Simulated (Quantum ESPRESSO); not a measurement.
Troubleshooting Quantum ESPRESSO: a failed run on Li (Im-3m, 1 atom in the cell). The aim is a self-consistent single point with DFT, revPBE, plane waves, SSSP 1.1.2 precision (PBE) pseudopotentials.

Cell that was meant: a = 3.0268 Å, b = 3.0268 Å, c = 3.0268 Å, α = 70.53°, β = 109.47°, γ = 70.53°.

Part of the input:

```fortran
  occupations = 'smearing'
  smearing = 'mp'
  degauss = 0.019992
  input_dft = 'XC-000I-000I-101L-130L-000I-000I'
/
&ELECTRONS
  conv_thr = 1.0d-10
```

Output (repeated stretches shortened):

```
 %%%%%%%%%%%%%%%%%%%%%%%%%%%%%%%%%%%%%%%%%%%%%%%%%%%%%%%%%%%%%%%%%%%%%%%%%%%%%%
     Error in routine matching_shortIDs (1):
     libxc needed for this functional, but it is not linked
 %%%%%%%%%%%%%%%%%%%%%%%%%%%%%%%%%%%%%%%%%%%%%%%%%%%%%%%%%%%%%%%%%%%%%%%%%%%%%%

     stopping ...
```

Q: Read the log: what does the program object to, and what is the fix?

A: The fault is a functional that needs a library missing from this build. The string asks for Libxc's versions of PBE exchange (101L) and PBE correlation (130L), and this build has no Libxc. To fix it, name the built-in revPBE. A build with Libxc would accept the string, but would run PBE instead of the revPBE that was meant. The program stopped before any SCF iteration.

An input that runs soundly differs in these lines (not the only fix; some lines may just follow from the change or write a value another way):
```diff
-  input_dft = 'XC-000I-000I-101L-130L-000I-000I'
+  input_dft = 'revpbe'
```

With that input, the run converged in 8 iterations: free energy E − TS -197.4839 eV; Fermi level (on the code's own zero) 0.90 eV; pressure -0.15 GPa (DFT, revPBE, plane waves, SSSP 1.1.2 precision (PBE) pseudopotentials).

On the sound input: the starting cell comes from a database of computed structures (which also holds hypothetical and non-ambient phases and stackings), without a prior relaxation at this level. Its lattice was rescaled by a random factor within 2.5 % of one.
